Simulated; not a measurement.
A set of cells, compared by their work function (top / bottom face where they differ).

Cell A: a slab of W (bcc, Im-3m) cut along (110), 7 atoms, oblique cell of 3.18 × 2.76 Å (7.2 Å²), symmetry Cmmm within 0.02 Å, 13.4 Å thick under 16 Å of vacuum, in-plane vectors held at the crystal's; planes from bottom to top: W × 7; all atoms within 0.5 Å of the crystal's sites, in a cell too small to show a reconstruction; spin state with PBE: run without spin, k-point mesh 18×20×1.
```yaml
crystal:
  lattice:
    - [3.18384, 0.00000, 0.00000]
    - [1.59192, 2.25131, 0.00000]
    - [0.00000, 0.00000, 29.50787]
  atoms:
    - { symbol: W, position: [0.00000, 0.00000, 0.27363] }
    - { symbol: W, position: [0.50000, 0.00000, 0.34717] }
    - { symbol: W, position: [0.00000, 0.00000, 0.42371] }
    - { symbol: W, position: [0.50000, 0.00000, 0.50000] }
    - { symbol: W, position: [0.00000, 0.00000, 0.57629] }
    - { symbol: W, position: [0.50000, 0.00000, 0.65283] }
    - { symbol: W, position: [0.00000, 0.00000, 0.72637] }
```

Cell B: a slab of W (bcc, Im-3m) cut along (110), 8 atoms, oblique cell of 3.18 × 2.76 Å (7.2 Å²), symmetry Cm within 0.02 Å, 14.5 Å thick under 16 Å of vacuum, in-plane vectors held at the crystal's; planes from bottom to top: W × 7 | H; added, foreign or displaced atoms, above the top plane: H bound to 3 W at 1.90–2.05 Å; spin state with PBE: run without spin, k-point mesh 18×20×1.
```
CELL_PARAMETERS angstrom
      3.18384     0.00000     0.00000
      1.59192     2.25131     0.00000
      0.00000     0.00000    30.46620
ATOMIC_POSITIONS crystal
  W  0.00004 0.99986 0.26444
  W  0.50020 0.99959 0.33565
  W  0.00011 0.99977 0.40981
  W  0.49997 0.00009 0.48372
  W  0.00065 0.99870 0.55766
  W  0.50268 0.99471 0.63165
  W  0.01273 0.97444 0.70427
  H  0.35861 0.28283 0.74012
```

All numbers come from an electronic-structure code, plane waves with PAW, its PAW set soft_1, cutoff 420 eV, 500 eV for r2SCAN. The structures are at rest with PBE, within the held lattices; other levels are single points on them. Neutral cells; Fermi-Dirac smearing of at most 0.10 eV in the solids, energies taken to zero width. The lattices are those relaxed with PBE, so at other levels the solids can be strained, which adds to the spread. Cells are local rest points, mostly with their start's symmetry. The runs are scalar-relativistic, without spin-orbit coupling. Values are for these cell sizes. A dispersion term ran beside these levels; it doesn't touch the electrons. Vacuum level less Fermi level; the slabs are metallic.

Q: What does r2SCAN give for the work function (top / bottom face where they differ) of each cell (eV)?

A: 
```json
[
 {"cell": "A", "r2SCAN": "4.87"},
 {"cell": "B", "r2SCAN": "4.36 / 4.86"}
]
```

With r2SCAN the top face's value of A exceeds that of B by 0.51 eV.

Q: How do the other levels compare?

A: 
```tsv
cell	PBE
A	4.80
B	4.38 / 4.79
```

With PBE the top face's value of A exceeds that of B by 0.42 eV.
